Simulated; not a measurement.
# Si: alloy series

The parent structure is Si in the diamond structure (space group Fd-3m, No. 227; a = 5.434 Å).

The other end (x = 1) is Ge in the diamond structure (space group Fd-3m, No. 227): 22.86 Å³/atom, gap zero.

Ge replaces a fraction x of Si; each row is one arrangement (x, atoms in the cell, starting space group or random), fully relaxed.

All numbers come from PBEsol (PAW; 420 eV plane waves; spin-orbit coupling left out).

Notes on the quantities. gap character: in this cell's own zone, which can be folded.

```csv
change,band gap,gap character,volume per atom
base,0.47 eV,–,20.05 Å³
"x(Ge) = 0.375, 8 atoms, Pmm2",0.31 eV,"indirect, Γ → Z",20.96 Å³
"x(Ge) = 0.375, 8 atoms, P-43m",0.38 eV,direct at Γ,20.94 Å³
"x(Ge) = 0.625, 8 atoms, Pm",0.44 eV,"indirect, Γ → Y₂",21.64 Å³
"x(Ge) = 0.625, 8 atoms, Cm",0.41 eV,"indirect, Γ → Y₂",21.65 Å³
"x(Ge) = 0.667, 6 atoms, I-4m2",0.43 eV,"indirect, Γ → k = (1/4, 1/4, -1/4) in the run's primitive reciprocal basis",?
"x(Ge) = 0.75, 4 atoms, P-4m2",0.21 eV,"indirect, Γ → R",22.01 Å³
```

Q: Estimate the withheld volume per atom from the trend.

A: 
- x(Ge) = 0.667, 6 atoms, I-4m2, volume per atom: 21.76 Å³

These are small ordered cells, not random alloys; other orderings at the same x differ. No phonon test of stability was made. The zero or small gap of Ge and SiGe3 can change with the level of theory. k-point labels follow each cell's own Brillouin zone.
